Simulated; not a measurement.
Input:

```yaml
crystal:
  lattice:
    - [0.00000, 2.58878, 2.64056]
    - [2.58878, 0.00000, 2.64056]
    - [2.58878, 2.58878, 0.00000]
  atoms:
    - { symbol: Be, position: [0.00000, 0.00000, 0.00000] }
    - { symbol: Se, position: [0.25000, 0.25000, 0.25000] }
```

No spin polarisation.

Calculations: PBE (PAW; 420 eV plane waves; scalar-relativistic without spin-orbit coupling). Γ-centred 11×11×11 mesh, Fermi–Dirac width 0.05 eV.

### Question
Estimate the smallest direct gap.

### Answer
4.04 eV.

### Question
What is the computed gap character?

### Answer
Indirect, Γ → X.

The cells carry an imposed strain or load. Whether these cells are dynamically stable was not tested. The cell was made from BeSe in the zinc blende structure (space group F-43m, No. 216) by this change: uniaxial strain ε_zz = +2.00 %.
